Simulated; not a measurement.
**Element substitutions in Be**

Base system: Be in the hcp (Mg type) structure (space group P6_3/mmc, No. 194; a = 2.2571 Å, c = 3.5529 Å).

Each row replaces one element on all its sites; cell and atoms are relaxed.

All numbers come from PBEsol (plane waves to 420 eV, PAW, scalar-relativistic without spin-orbit coupling).

```csv
case,density,c/a ratio
base,1.91 g/cm³,1.574
Be → Mg,1.79 g/cm³,1.639
Be → Ba,3.94 g/cm³,1.635
Be → Cu,9.32 g/cm³,1.650
```

Stability against distortions was not tested. Ba is bcc at ambient conditions and takes the hcp structure under pressure; here it is relaxed at zero pressure. For Cu in this form, whether it has been made was not checked. All final runs are without spin polarisation. This is not the structure that Cu has at room temperature and ambient pressure.

The program is a quantum-chemistry and plane-wave code.
